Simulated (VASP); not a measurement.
**GaP: stress against strain**

GaP (zinc blende, F-43m, 19.574 Å³/atom and stress up to 0.16 GPa in the relaxed cell, cube axes along x, y and z) under a strain ε along a cube axis (axis z), the other axes held. LDA in VASP (plane waves, PAW), 480 eV, 10×10×10 Γ-centred mesh, Gaussian smearing 0.05 eV; ions are relaxed, or left where forces stay under 0.02 eV/Å, within the symmetry of each cell. Stress is positive for a compressed cell.

Here s stands for strain and y for stress zz.

```
strain (%)  stress zz (GPa)
----------  ---------------
-3.00                     ?
-1.50                  2.34
-1.00                  1.60
-0.50                  0.88
0.00                   0.16
0.50                  -0.55
1.00                  -1.25
1.50                  -1.95
```

Fit y against s with a straight line, and predict the withheld value at s = -3.00.

Means: s 0, y 0.176. About the means, the sum of products is -10.000 and the sum of squares of s is 7.0000; the slope is their ratio. Least squares gives y = 0.176 - 1.4286·s. Residuals (row less fit): 0.021, -0.005, -0.010, -0.016, -0.012, 0.003, 0.017; standard error 0.016 (degrees of freedom: 5). The slope gives the elastic constant C11 = 142.9 ± 0.6 GPa (± standard error of the fit, which holds the terms cut off). At the withheld row, y = 0.176 - 1.4286 × (-3.0) = 4.462 GPa. The calculation gives 4.58 GPa, 0.118 GPa above the prediction (1.8 % of the range of y in the table). The row lies outside the fitted rows, so this is an extrapolation. From the scatter of the fitted rows alone, a prediction at this place has a standard error of 0.025 GPa, so the miss is 4.7 times that.

A polynomial of degree 2 through the 12 other runs of the series gives 4.58 there, so most of the miss is curvature that the fit leaves out. Rows are the converged runs of the series near zero and its far end, less any whose ions stayed unrelaxed beside relaxed ones; series whose fitted rows scatter by over a few per cent of the range, as at a crossing or softening among them, aren't shown in this form. Most that stay on the fit to the last digits aren't either.
